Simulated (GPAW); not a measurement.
# Equation of state of AlB2-type TiB2 (space group 191): energy against volume (GPAW, PBEsol)

```
CELL_PARAMETERS angstrom
      2.94203     0.00000     0.00000
     -1.47101     2.54787     0.00000
      0.00000     0.00000     3.13622
ATOMIC_POSITIONS crystal
  Ti 0.00000 0.00000 0.00000
  B  0.66667 0.33333 0.50000
  B  0.33333 0.66667 0.50000
```

Level of theory: PBEsol, GPAW PAW datasets PBEsol (made by gpaw-setup) (plane waves; GPAW). Settings: mode = pw; ecut = 1040 eV; xc = PBEsol; kpts = 22 22 18; mesh shift (steps) = 0 0 0; occupations.name = fermi-dirac; occupations.width = 0.05 eV; nbands = -9; convergence.density = 1e-05 e/electron; convergence.energy = 1e-05 eV/electron; symmetry.symmorphic = false; symmetry.tolerance = 0.0005; maxiter = 120. The cell above is the first row's. The rows scale it uniformly. In all rows fractional positions and the k mesh are held. E is the free energy at the stated smearing, counted from the lowest row.

| V (Å^3/atom) | E (meV/atom) |
|---|---|
| 7.836 | ? |
| 8.007 | 17.38 |
| 8.177 | 5.39 |
| 8.347 | 0.00 |
| 8.518 | 0.58 |
| 8.688 | 6.58 |
| 8.858 | 17.50 |
| 9.029 | 32.86 |
| 9.199 | 52.27 |

The 8 complete rows are fitted with the third-order Birch-Murnaghan form, a cubic in V^(-2/3), E against V. With u = V^(-2/3) - 0.238, the rows have u = 0.011854, 0.008379, 0.005022, 0.001759, -0.001379, -0.004416, -0.007375, -0.010225. Least squares gives E = 3.290 - 2014.12·u + 270822·u² - 55116·u³. Residuals (row less fit): 0.002, -0.005, 0.002, -0.005, -0.003, 0.030, -0.036, 0.012; standard error 0.025 (degrees of freedom: 4). Its minimum lies at u = 0.003723, so V0 = (0.241723)^(-3/2) = 8.414. There d²E/du² = 540400 and d³E/du³ = -330700, so B0 = (4/9) × 8.414^(-7/3) × 540400 × 0.160218 = 267 GPa (the last factor turns the table's units into GPa), and B0' = 4 + (2/3) × 0.241723 × (-330700)/540400 = 3.9. The program's pressures in the fitted runs (not shown) pass through zero at V = 8.41, 0.04 % from this V0.

**Question.** What does the fit predict for E at V = 7.836, and how far is the calculated value from it?

**Answer.** u = 0.015476, so E = 3.290 - 2014.12 × 0.015476 + 270822 × 0.015476² - 55116 × 0.015476³ = 36.779 meV/atom. The calculation gives 36.65 meV/atom, 0.129 meV/atom below the prediction (0.2 % of the range of E in the table). The row lies outside the fitted rows, so this is an extrapolation. From the scatter of the fitted rows alone, a prediction at this place has a standard error of 0.073 meV/atom, so the miss is 1.8 times that.

Carrying the step between the two nearest rows on in a straight line would have given 29.44, off by 7.21; series whose last step already gives the withheld value aren't shown. The scan was laid around a cell of about the measured size, scaled by a guess for this functional; axis ratios and inner coordinates come from that cell. The runs keep the symmetry of the cell, so they don't test it for distortions. Spin polarisation is off. The shape of the cell and the inner coordinates aren't relaxed, so V0 and B0 belong to this uniform scaling; a relaxed crystal lies no higher in energy and is usually softer. Cutoffs and mesh are single choices, not tested for convergence of this quantity. Series with a scatter that would blur these digits, or in which a gap closes, are not shown. Nor are scans whose minimum lies at an end fitted in this form.
